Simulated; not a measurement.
Take PbTiO$_{3}$ (space group P4mm, No. 99; a = 3.8604 Å, c = 4.2601 Å) as the base.

Level of theory: PBEsol (PAW, scalar-relativistic without spin-orbit coupling).

One change was made to it. Results:

```csv
quantity,base,after
lattice parameter a,386.0 pm,381.1 pm
gap character,"indirect, X → Z","indirect, X → Z"
width of the top valence band,1.52 eV,1.52 eV
band gap,1.70 eV,1.43 eV
smallest direct gap,2.36 eV,1.48 eV
```

### Question
Which change produced these results?
(A) pressure 9 GPa
(B) pressure 1.8 GPa
(C) pressure 18 GPa
(D) pressure −2 GPa

### Answer
C, pressure 18 GPa. For comparison, the band gap in the other runs: pressure 9 GPa gives 1.53 eV; pressure 1.8 GPa gives 1.63 eV; pressure −2 GPa gives 1.83 eV.

With Pb present, leaving out spin-orbit coupling can change the band edges. Load acts through the strain it causes; cell and atoms are relaxed under it. No phonon test of stability was made. Competing high-pressure phases were not computed. All final runs are without spin polarisation.
